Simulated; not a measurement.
O vacancy + Sc on the Hf site + Sc on the Hf site (V_O+Sc_Hf+Sc_Hf) in monoclinic HfO2 (start: the O(1) site; Hf 2.05 Å away; Hf 2.15 Å away; 96-site cell, 2×2×2 shifted sampling). Computed with PBE, PAW (plane waves to 420 eV). Total energies of the localised charge states, counted from that of charge 0, and their image corrections (point charge with alignment); the host's valence-band maximum lies at 13.691 eV on the cells' energy zero and its gap is 4.04 eV.

```
charge         moment (μB)  E − E(first) (eV)  correction (eV)
------  ------------------  -----------------  ---------------
0       not spin-polarised              0.000            0.000
−1                     1.0             16.415            0.529
```

Question: Derive the transition levels above the valence-band maximum and say which of them are thermodynamic.

Answer: A level is the Fermi energy at which two charges have equal formation energy: ε(q/q′) = [E(q′) + corr(q′) − E(q) − corr(q)] / (q − q′) − E_VBM.
ε(0/−1) = [(16.415 + 0.529) − (0.000 + 0.000)] / 1 − 13.691 = 3.25 eV
Thermodynamic levels at least 0.1 eV inside the gap: (0/−1) at 3.25 eV. They hold to tenths of an eV in this cell. Charges with a result: +1, 0, −1. Others weren't obtained, and one of them could lie lower, also by skipping a charge. At charge +1 the carrier sat in host band states, shallow at most. The geometries come from one start. Flagged in the runs: a host whose relaxation on this sampling wasn't shown to rest, a strain field that reaches the edge of the cell.
